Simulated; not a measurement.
Worked calculations on one periodic cell of amorphous Ti₂₀O₄₁Ca: Ti20O41Ca, 62 atoms, volume 765.0 Å³, made by a melt-quench on the CHGNet potential and relaxed with DFT. O atoms were pushed apart under 1.9 Å during the dynamics, to hinder bonds among them. It is a model cell: composition and starting density were chosen by hand, and all elements were melted together. Cycles of charging were run to anneal it. Calculation: PBE, scalar-relativistic without spin-orbit coupling (plane waves to 420 eV, PAW). Sampling: a 2×2×2 Γ-centred mesh; Fermi-Dirac width 0.02 eV; no spin polarisation. Its volume was held where the quench left it, its shape was free, and it stands at a mean pressure of 0.5 GPa with stress components up to 0.5 GPa; the relaxation ran on the zone centre alone. Its density went from a set 3.59 to 3.59 g/cm³. The cell is small and was quenched far faster than a real film, so it is one sample of the glass.

Four energies for an added electron at PBE on the zone centre alone (charged cells in a uniform background, spin-polarised): neutral at the neutral geometry -75154.543 eV; charged at the neutral geometry -75145.261 eV; charged and relaxed -75145.334 eV; neutral at the charged geometry -75154.393 eV.

### Question
Find the two relaxation energies and their sum, the reorganisation energy.

### Answer
On charging: -75145.261 − (-75145.334) = 0.073 eV. On discharging: -75154.393 − (-75154.543) = 0.150 eV. The sum is 0.223 eV. The carrier's level spreads over 9 of the 62 atoms' worth, so it counts as partly localised, most on one Ti atom with neighbours O 1.81 Å, O 1.90 Å, O 1.97 Å, O 2.00 Å, O 2.04 Å (neutral geometry). The values are uncorrected: the image energy of a point charge in this cell, 2.84 × 14.40 / (2 × 9.1) = 2.2 eV before screening, is screened by electrons alone at the fixed geometry and by ions too after relaxing, and the carrier can be spread before it relaxes, so the term on charging can be off by up to that value times 1/ε∞, some tenths of an eV. The term on discharging compares two neutral cells and holds no image energy itself, though one geometry was relaxed in the charged cell. PBE's self-interaction favours spread-out carriers, so a hybrid can localise more.

Four energies for a hole at PBE on the zone centre alone (charged cells in a uniform background, spin-polarised): neutral at the neutral geometry -75154.543 eV; charged at the neutral geometry -75160.949 eV; charged and relaxed -75161.228 eV; neutral at the charged geometry -75153.777 eV.

### Question
Find the two relaxation energies and their sum, the reorganisation energy.

### Answer
On charging: -75160.949 − (-75161.228) = 0.279 eV. On discharging: -75153.777 − (-75154.543) = 0.766 eV. The sum is 1.045 eV. The carrier's level spreads over 3 of the 62 atoms' worth, so it counts as localised, most on one O atom with neighbours Ti 1.79 Å, Ti 2.07 Å, Ca 2.37 Å (neutral geometry). The values are uncorrected: the image energy of a point charge in this cell, 2.84 × 14.40 / (2 × 9.1) = 2.2 eV before screening, is screened by electrons alone at the fixed geometry and by ions too after relaxing, and the carrier can be spread before it relaxes, so the term on charging can be off by up to that value times 1/ε∞, some tenths of an eV. The term on discharging again compares two neutral cells. PBE's self-interaction favours spread-out carriers, so a hybrid can localise more.
